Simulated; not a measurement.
Output of an unnamed-code run (abridged):

```
WARN dft: RAYON_NUM_THREADS=1 ignored (pool sized by the plan → 1); use --threads N
Pseudopotentials: kind: paw
Pseudopotential: Ge, paw, valence charge 14
Pseudopotential: Mg, paw, valence charge 10
Crystal: 12 atoms, lattice volume = 481.651 Å³
Basis set: ecut = 420 eV, 9421 PW (Γ), exchange–correlation on 64×90×320 points (8 copies of the dense FFT grid, shifted against one another)
Bands: 82, of which v1, the nominal top of the filled ones, is band 68 counted from 1 (67 counted from 0)
Symmetry: 8 space group operations
Space group: P4mm (ITA 99), of the structure as read, at distance tolerance 7.8e-5 Å
k-points: 6 of 25
Initial density: superposition of atomic densities (neutral atoms: chi_scale 0, normalization atom)
Initial wavefunctions: pseudopotential atomic-orbital guess
Eigensolver: davidson
Functional: x = pbe(κ = 0.804, μ = 0.2195149727645171), c = pbe(β = 0.06672455060314922)
SCF iter   1: F=—  HF=-32572.396144 eV  |F-HF|=—  |Δ(HF+E_count)|=         —  Δρ=2.55e-2  dr2=4.21e1  ethr=3.10e-3  ⟨swp⟩=12.3  Hψ=2331  notcnv=0  defer=2
all-band conjugate gradients solve this SCF's bands
preconditioner: auto → LDOS
SCF iter   2: F=—  HF=-32570.417344 eV  |F-HF|=—  |Δ(HF+E_count)|=    1.98e0  Δρ=1.06e-2  dr2=4.20e0  ethr=3.10e-3  ⟨swp⟩=3.0  Hψ=736  notcnv=0  defer=38
SCF iter   3: F=—  HF=-32570.168810 eV  |F-HF|=—  |Δ(HF+E_count)|=   2.49e-1  Δρ=5.26e-3  dr2=7.41e-1  ethr=3.09e-3  ⟨swp⟩=2.8  Hψ=594  notcnv=0  defer=38
SCF iter   4: F=—  HF=-32570.069743 eV  |F-HF|=—  |Δ(HF+E_count)|=   9.91e-2  Δρ=2.22e-3  dr2=5.83e-2  ethr=5.45e-4  ⟨swp⟩=2.2  Hψ=795  notcnv=0  defer=49
SCF iter   5: F=—  HF=-32570.058718 eV  |F-HF|=—  |Δ(HF+E_count)|=   1.10e-2  Δρ=8.82e-4  dr2=2.77e-2  ethr=4.29e-5  ⟨swp⟩=2.0  Hψ=669  notcnv=0  defer=49
SCF iter   6: F=—  HF=-32570.055786 eV  |F-HF|=—  |Δ(HF+E_count)|=   2.93e-3  Δρ=4.66e-4  dr2=7.05e-3  ethr=2.04e-5  ⟨swp⟩=2.0  Hψ=626  notcnv=0  defer=49
SCF iter   7: F=—  HF=-32570.055402 eV  |F-HF|=—  |Δ(HF+E_count)|=   3.84e-4  Δρ=2.83e-4  dr2=2.91e-3  ethr=5.19e-6  ⟨swp⟩=2.0  Hψ=568  notcnv=0  defer=49
SCF iter   8: F=—  HF=-32570.055203 eV  |F-HF|=—  |Δ(HF+E_count)|=   1.99e-4  Δρ=1.18e-4  dr2=4.34e-4  ethr=2.14e-6  ⟨swp⟩=2.0  Hψ=472  notcnv=0  defer=49
SCF iter   9: F=—  HF=-32570.055179 eV  |F-HF|=—  |Δ(HF+E_count)|=   2.43e-5  Δρ=3.96e-5  dr2=2.59e-5  ethr=3.19e-7  ⟨swp⟩=2.0  Hψ=520  notcnv=0  defer=49
SCF iter  10: F=—  HF=-32570.055131 eV  |F-HF|=—  |Δ(HF+E_count)|=   4.79e-5  Δρ=1.57e-5  dr2=3.30e-6  ethr=1.91e-8  ⟨swp⟩=2.0  Hψ=708  notcnv=0  defer=49
SCF iter  11: F=—  HF=-32570.055130 eV  |F-HF|=—  |Δ(HF+E_count)|=   6.07e-7  Δρ=5.29e-6  dr2=6.33e-7  ethr=2.43e-9  ⟨swp⟩=2.0  Hψ=629  notcnv=0  defer=49
SCF iter  12: F=—  HF=-32570.055130 eV  |F-HF|=—  |Δ(HF+E_count)|=   1.00e-8  Δρ=2.17e-6  dr2=1.23e-7  ethr=4.65e-10  ⟨swp⟩=2.0  Hψ=628  notcnv=0  defer=49
SCF iter  13: F=-32570.055130 eV  HF=-32570.055130 eV  |F-HF|=1.41e-8  |Δ(HF+E_count)|=   1.12e-8  Δρ=1.01e-6  dr2=1.92e-8  ethr=7.35e-11  ⟨swp⟩=15.2  Hψ=2250  notcnv=0
SCF 1 converged in 13 iterations: F = -32570.055130 eV  dr2 = 1.92e-8
SCF converged after 13 iterations
Free energy (F): -32570.055130 eV
Harris-Foulkes:  -32570.055130 eV  (|F-HF|=1.41e-8)
Internal energy: -32570.021516 eV  (E = F + TS)
E sigma→0 (E₀):  -32570.038323 eV
Entropy (-TS):   -0.033614 eV (-2.801 meV/atom)
Fermi energy:    1.621363 eV
--- Per-component energies (eV) ---
  E_band       = -4113.062704
  E_kinetic    = 924.345658
  E_local      = -86506.644629  (includes V_loc(G=0)·N_el)
  E_nonlocal   = 2427.770027
  E_hartree    = 40539.346169
  E_xc         = -494.025460
  E_vxc        = -527.665982  (∫ρ·V_xc dr)
  E_paw        = -10458.223925  (= ΣΔE_a)
  E_vpaw       = -1509.541949  (= ΣTr[D̂ρ^β])
  E_aug_tail   = -0.001147  (compensation charges beyond the density's cutoff)
  E_ewald      = 20997.411791
  E_smearing   = -0.033614  (= −TS)
  E_closure    = 0.000000  (closes the sum)
  Σ components = -32570.055130   (vs F -32570.055130, Δ=0.00e0)
--- Forces (eV/Å), atoms counted from 1 ---
  atom   1  Ge     0.00000000     0.00000000    -0.15425660
  atom   2  Ge     0.00000000     0.00000000    -0.09983936
  atom   3  Ge     0.00000000     0.00000000    -0.25933498
  atom   4  Ge    -0.00000000     0.00000000    -0.37952013
  atom   5  Mg     0.00000000     0.00000000    -0.07152919
  atom   6  Mg    -0.00000000     0.00000000    -0.07152919
  atom   7  Mg     0.00000000     0.00000000     0.08115493
  atom   8  Mg     0.00000000     0.00000000     0.08115493
  atom   9  Mg     0.00000000     0.00000000     0.09498737
  atom  10  Mg     0.00000000     0.00000000     0.09498737
  atom  11  Mg    -0.00000000     0.00000000     0.34186533
  atom  12  Mg    -0.00000000     0.00000000     0.34186533
  max |Σ_I F_I| component: 5.82e-6 eV/Å
--- Stress (GPa, compression-positive) ---
       -0.532183       0.000000      -0.000000
        0.000000      -0.532183       0.000000
       -0.000000       0.000000       0.472033
  P = ⅓ Tr σ = -0.1974 GPa (-1.974 kbar)
  The stress holds the Pulay correction. Without it, at fixed plane waves, as pw.x and ABINIT print it: P = -0.2031 GPa
--- Band table (eV; the first three rows and the last of 6) ---
  k-point 0: bands = ["-74.8589", "-74.8573", "-74.5329", "-74.5312", "-74.3311", "-74.3295", "-73.7933", "-73.7917", "-41.6367", "-41.6341", "-41.6097", "-41.6097", "-41.5927", "-41.5927", "-41.2929", "-41.2921", "-41.2921", "-41.2902", "-41.2764", [...]
  k-point 1: bands = ["-74.8587", "-74.8575", "-74.5327", "-74.5314", "-74.3309", "-74.3296", "-73.7932", "-73.7918", "-41.6364", "-41.6344", "-41.6088", "-41.6088", "-41.5937", "-41.5936", "-41.2927", "-41.2911", "-41.2910", "-41.2904", "-41.2776", [...]
  k-point 2: bands = ["-74.8583", "-74.8579", "-74.5323", "-74.5318", "-74.3305", "-74.3300", "-73.7928", "-73.7923", "-41.6358", "-41.6350", "-41.6071", "-41.6070", "-41.5956", "-41.5954", "-41.2920", "-41.2911", "-41.2889", "-41.2888", "-41.2799", [...]
  k-point 5: bands = ["-74.8582", "-74.8580", "-74.5321", "-74.5320", "-74.3303", "-74.3302", "-73.7926", "-73.7924", "-41.6355", "-41.6353", "-41.6137", "-41.6031", "-41.5999", "-41.5887", "-41.2958", "-41.2916", "-41.2914", "-41.2877", "-41.2811", [...]
```

The structure:

```
CELL_PARAMETERS angstrom
      4.56182     0.00000     0.00000
     -4.56182     4.56182     0.00000
      0.00000     0.00000    23.14500
ATOMIC_POSITIONS crystal
  Ge 0.00000 0.00000 0.46560
  Ge 0.00000 0.50000 0.32802
  Ge 0.00000 0.00000 0.74077
  Ge 0.00000 0.50000 0.60318
  Mg 0.50000 0.00000 0.25923
  Mg 0.50000 0.50000 0.25923
  Mg 0.50000 0.50000 0.39682
  Mg 0.50000 0.00000 0.39682
  Mg 0.50000 0.00000 0.53440
  Mg 0.50000 0.50000 0.53440
  Mg 0.50000 0.50000 0.67198
  Mg 0.50000 0.00000 0.67198
```

**Question.** What input produced this log?

**Answer.** Other spellings and defaults could give the same log, and not every line can be read from it. The input that was run (DFT, PBE, plane waves, PAW files):

Unnamed-code input:
```yaml
# Mg2Ge
crystal:
  lattice:
    - [4.561816, 0.000000, 0.000000]
    - [-4.561816, 4.561816, 0.000000]
    - [0.000000, 0.000000, 23.145000]
  atoms:
    - { symbol: Ge, position: [0.000000, 0.000000, 0.465604] }
    - { symbol: Ge, position: [0.000000, 0.500000, 0.328023] }
    - { symbol: Ge, position: [0.000000, 0.000000, 0.740765] }
    - { symbol: Ge, position: [0.000000, 0.500000, 0.603184] }
    - { symbol: Mg, position: [0.500000, 0.000000, 0.259235] }
    - { symbol: Mg, position: [0.500000, 0.500000, 0.259235] }
    - { symbol: Mg, position: [0.500000, 0.500000, 0.396816] }
    - { symbol: Mg, position: [0.500000, 0.000000, 0.396816] }
    - { symbol: Mg, position: [0.500000, 0.000000, 0.534396] }
    - { symbol: Mg, position: [0.500000, 0.500000, 0.534396] }
    - { symbol: Mg, position: [0.500000, 0.500000, 0.671977] }
    - { symbol: Mg, position: [0.500000, 0.000000, 0.671977] }
basis:
  ecutwfc: 420.0 eV
kpoints:
  mp_grid: { grid: [5, 5, 1] }
hamiltonian:
  xc: pbe
  pseudopotentials: { paw: { folder: ./paw }, kind: paw }
scf:
  occupations: { method: gaussian, width: 0.1 eV }
output:
  forces: true
  eigenvalues: true
  stress: true
```

The starting cell comes from a database of computed structures (which also holds hypothetical and non-ambient phases and stackings), without a prior relaxation at this level. The slab is cut from that crystal, and its faces are unrelaxed. Its lattice was rescaled in the plane by a random factor within 2.5 % of one. Spin polarisation is off, though cut faces can carry moments; the slab shows no gap. The two faces of this cut differ, and no dipole correction was used.

The unnamed code is an electronic-structure program.
